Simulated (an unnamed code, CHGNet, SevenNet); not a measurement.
CdAs2 (I4₁22, No. 98, 6 atoms in the cell; start mp-471): properties by level of theory

| level (code) | lattice constant a (Å) | c axis length (Å) |
|---|---|---|
| CHGNet 0.3.0 | 8.021 | 4.881 |
| SevenNet-0 | 7.990 | 4.915 |
| SevenNet-l3i5 | 8.191 | 4.735 |
| PBEsol (unnamed code) | 7.951 | 4.665 |

Caveats: the relaxation could not lower the start's symmetry, so the cell can be a saddle point above a distorted one (CHGNet 0.3.0, SevenNet-0, SevenNet-l3i5, PBEsol). The unnamed code's density-functional and Hartree–Fock values are scalar-relativistic unless marked +SOC, with PAW data made under PBE.

The computed numbers hold no vibrational or temperature effects.

A start named mp-… is a Materials Project structure, which need not be a measured phase.

The unnamed code is a program for electronic structure.
